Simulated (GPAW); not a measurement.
Input and output of a self-consistent single point for Cu2WSe4 (I-42m, 7 atoms in the cell) (GPAW).

Method: PBEsol, GPAW PAW datasets PBEsol (made by gpaw-setup) (plane waves; GPAW).

The change in words: lattice scaled by 0.98. Reference geometry:
```xyz
7
Lattice="-2.7801 2.7801 5.6068 2.7801 -2.7801 5.6068 2.7801 2.7801 -5.6068" Properties=species:S:1:pos:R:3 pbc="T T T"
Cu     2.7801     0.0000     0.0000
Cu     0.0000     2.7801     0.0000
W      0.0000     0.0000     0.0000
Se    -1.4332     1.4332     7.0096
Se     1.4332     1.4332     4.2040
Se     1.4332    -1.4332     7.0096
Se     1.3468     1.3468    -1.4028
```

Reference input (self-consistent single point, DFT PBEsol, plane waves, GPAW PAW datasets PBEsol (made by gpaw-setup)): mode = pw; ecut = 850 eV; xc = PBEsol; kpts = 3 3 3; mesh shift (steps) = 0 0 0; occupations.name = fermi-dirac; occupations.width = 0.01 eV; nbands = -8; convergence.bands = -6; symmetry.symmorphic = false; symmetry.tolerance = 0.0005; maxiter = 120. This run's input differs from it in these lines:

```diff
@@ -5,5 +5,5 @@
 atoms = Atoms(['Cu', 'Cu', 'W', 'Se', 'Se', 'Se', 'Se'],
-              cell=[[-2.780055, 2.780055, 5.606765],
-                    [2.780055, -2.780055, 5.606765],
-                    [2.780055, 2.780055, -5.606765]],
+              cell=[[-2.724454, 2.724454, 5.494630],
+                    [2.724454, -2.724454, 5.494630],
+                    [2.724454, 2.724454, -5.494630]],
               scaled_positions=[[0.000000, 0.500000, 0.500000],
```

Output (repeated stretches shortened):

```
     iter     time        total  log10-change:
                         energy   eigst   dens
iter:   1 --:--:--   -42.029920   +0.40
iter:   2 --:--:--   -39.572166   -0.96  -1.25
iter:   3 --:--:--   -38.828280   -1.33  -1.32
iter:   4 --:--:--   -38.570115   -0.84  -1.36
iter:   5 --:--:--   -38.639618   -1.73  -1.59
iter:   6 --:--:--   -40.471997   -0.46  -1.78
iter:   7 --:--:--   -38.242425   -0.97  -1.50
iter:   8 --:--:--   -38.183797   -1.64  -2.02
iter:   9 --:--:--   -38.174976   -2.78  -2.14
iter:  10 --:--:--   -38.170991c  -3.39  -2.29
iter:  11 --:--:--   -38.166364c  -3.41  -2.48
iter:  12 --:--:--   -38.165593c  -3.64  -2.53
iter:  13 --:--:--   -38.165730c  -4.43  -2.56
iter:  14 --:--:--   -38.165877c  -3.38  -2.60
iter:  15 --:--:--   -38.164643c  -4.49  -3.03
iter:  16 --:--:--   -38.164433c  -4.93  -3.12
iter:  17 --:--:--   -38.164698c  -4.67  -3.25
iter:  18 --:--:--   -38.164301c  -4.59  -3.38
iter:  19 --:--:--   -38.164302c  -6.09  -4.17c
iter:  20 --:--:--   -38.164304c  -6.80  -4.22c
iter:  21 --:--:--   -38.164304c  -6.33  -4.19c
iter:  22 --:--:--   -38.164305c  -6.34  -4.36c
iter:  23 --:--:--   -38.164303c  -7.51c -4.36c
Converged after 23 iterations.

Dipole moment: (-0.000000, -0.000000, 0.000000) |e|*Ang

Energy contributions relative to reference atoms: (reference = -792845.058574)

Kinetic:        +33.125269
Potential:      -37.872864
External:        +0.000000
XC:             -33.501280
Entropy (-ST):   -0.000000
Local:           +0.084571
SIC:             +0.000000
--------------------------
Free energy:    -38.164303
Extrapolated:   -38.164303

Showing only first 2 kpts
 Kpt  Band  Eigenvalues  Occupancy
  0    28      3.89150    2.00000
  0    29      3.90335    2.00000
  0    30      6.08159    0.00000
  0    31      6.51106    0.00000

  1    28      4.20580    2.00000
  1    29      4.41444    2.00000
  1    30      6.30069    0.00000
  1    31      6.80250    0.00000

Fermi level: 5.81896

Gap: 1.667 eV
Transition (v -> c):
   [... lines left out ...]
Direct gap: 1.862 eV
   [... lines left out ...]
  1 Cu    0.00000    0.00000   -0.00000
  2 W    -0.00000    0.00000    0.00000
  3 Se    0.50337   -0.50337    0.90058
  4 Se   -0.50337   -0.50337   -0.90058
  5 Se   -0.50337    0.50337    0.90058
  6 Se    0.50337    0.50337   -0.90058

Stress tensor:
    -0.027257     0.000000     0.000000
     0.000000    -0.027257     0.000000
     0.000000     0.000000    -0.027264
Stress (GPa, Voigt): [-4.3671 -4.3671 -4.3682  0.      0.      0.    ]
```

The run converged in 23 iterations. GPAW prints stress with tension positive. Against the reference run the free energy goes up by 14.6 meV/atom, the pressure goes from -1.06 to 4.37 GPa, the largest force goes from 0.029 to 1.148 eV/Å and the gap on the mesh goes from 1.593 to 1.667 eV.

The starting cell comes from a database of computed structures (which also holds hypothetical and non-ambient phases and stackings), without a prior relaxation at this level. For this run, on top of that: lattice scaled by 0.98. Spin-orbit coupling is off. With a pressure of about 4 GPa the cell is away from its equilibrium volume at this level. Forces in this geometry exceed 1 eV/Å.

Cost on one core of a shared machine: roughly 2 min.
